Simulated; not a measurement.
Si vacancy + B on the C site in 4H silicon carbide (the name describes the start): geometries relaxed with PBE, evaluated (PAW, plane waves to 420 eV, 500 eV under r2SCAN) with PBE, r2SCAN.

Cell and caveats: 96-site cell; 2×2×2 shifted k-points; start: the Si(k) site; C(k) 1.90 Å away, along c; charged states image-corrected; at charge −1 the two functionals use different PBE geometries, relaxed from different starting moments; corrections reach 1.1 eV, so highly charged states may be off by several tenths; relaxed from one start, so a lower configuration may exist; flagged in the runs: a host whose relaxation on this sampling wasn't shown to rest, a strain field that reaches the edge of the cell.

```tsv
quantity	PBE	r2SCAN
host gap (eV)	2.23	2.59
ε(0/−1) above the VBM (eV)	0.59	0.69
ε(−1/−2) above the VBM (eV)	1.58	not settled
neutral formation energy against alpha boron, graphite, silicon (eV)	8.25	8.53
largest moment on one atom at charge 0 (μB)	0.28	0.37
largest moment on one atom at charge −1 (μB)	0.29	0.34
```

PBE narrows the gap by 0.36 eV against r2SCAN and puts ε(0/−1) 0.100 eV lower above the valence-band maximum (from the rounded values). The shift of the level also includes the change of geometry at charge −1, and perhaps of spin state (PBE's geometry was relaxed from a starting moment of 0 μB, r2SCAN's from 2 μB), so it isn't the functional's effect alone.

The program is a first-principles code.
